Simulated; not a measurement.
The reference is Li2S in the anti-fluorite structure (space group Fm-3m, No. 225; a = 5.706 Å). Axes: x, y, z lie along the cube axes.

Level of theory: PBE, no spin-orbit coupling.

Now apply this change: an isotropic linear strain of +1.00 %; the atoms relax in the strained cell.

Q: Predict the stress tensor and what it implies for the stiffness.

A: Stress of the strained cell less that of the base (GPa, compression positive):
```
  -1.15    0.00    0.00
   0.00   -1.15    0.00
   0.00    0.00   -1.15
```

Then B = −ΔP/(ΔV/V₀) with ΔV/V₀ = 0.0303 gives secant stiffness values (nonlinear terms included at this strain): B ≈ 38 GPa.

Stability against distortions was not tested.
